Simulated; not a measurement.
Start from SiO₂ (space group P3_221, No. 154).

```cif
data_O6Si3
_chemical_formula_sum 'Si3 O6'
_space_group_name_H-M_alt 'P3221'
_space_group_IT_number 154
_space_group_name_Hall 'P 32 2"'
_cell_length_a 5.02211
_cell_length_b 5.02211
_cell_length_c 5.51028
_cell_angle_alpha 90.000
_cell_angle_beta 90.000
_cell_angle_gamma 120.000
loop_
_atom_site_label
_atom_site_type_symbol
_atom_site_symmetry_multiplicity
_atom_site_Wyckoff_symbol
_atom_site_fract_x
_atom_site_fract_y
_atom_site_fract_z
_atom_site_occupancy
Si1 Si 3 a 0.47673 0.47673 0.00000 1
O1 O 6 c 0.15915 0.41453 0.12822 1
```

Level of theory: PBE, no SOC.

Base values:

| Quantity | Value |
|---|---|
| Gap character | indirect, K → Γ |
| Smallest direct gap | 6.01 eV |
| Pressure | 0.00 GPa |

The change: an isotropic linear strain of +3.00 %, atoms relaxed at fixed cell.

How does this affect the gap character, energy relative to the base, smallest direct gap and pressure?

The gap character goes from indirect, K → Γ to indirect, Γ–A (75 % along) → Γ; the energy grows by 14 meV/atom; the smallest direct gap shrinks by 0.53 eV, from 6.01 eV to 5.48 eV; the pressure (mean of the normal stresses, compression positive) goes from zero to -5.37 GPa.

Stability against distortions was not tested. Under isotropic strain +3.00 % atoms moved by over 0.3 Å (layers or molecules slid or turned), so the response is not a plain elastic one.
